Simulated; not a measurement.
**GeI2: element substitutions**

Base system: GeI2 in the CdI2 type structure (space group P-3m1, No. 164; a = 4.214 Å, c = 6.844 Å; a model cell).

Each row replaces one element on all its sites; cell and atoms are relaxed.

Calculations: PBE-D3(BJ), spin-orbit coupling left out.

Notes on the quantities. band gap: an upper bound: an edge found on the path is not a true extremum; the base alone.

| change | band gap | volume per atom | c/a ratio |
|---|---|---|---|
| base | 1.91 eV | 35.09 Å³ | 1.624 |
| I → Cl | 2.42 eV | (withheld) | 1.527 |
| Ge → Ag | zero | (withheld) | 1.376 |
| Ge → B | zero | 25.19 Å³ | 1.774 |

What belongs in the blanks?


- I → Cl, volume per atom: 26.02 Å³
- Ge → Ag, volume per atom: 30.71 Å³

With I present, leaving out spin-orbit coupling can change the band edges. No phonon test of stability was made. As relaxed here, GeCl2, AgI2 and BI2 are hypothetical phases, not in the database extracts checked. All final runs are without spin polarisation. An odd electron count without spin: AgI2 and BI2. The D3 term's C6 switches between coordination references near this geometry, which can add small steps to energies.
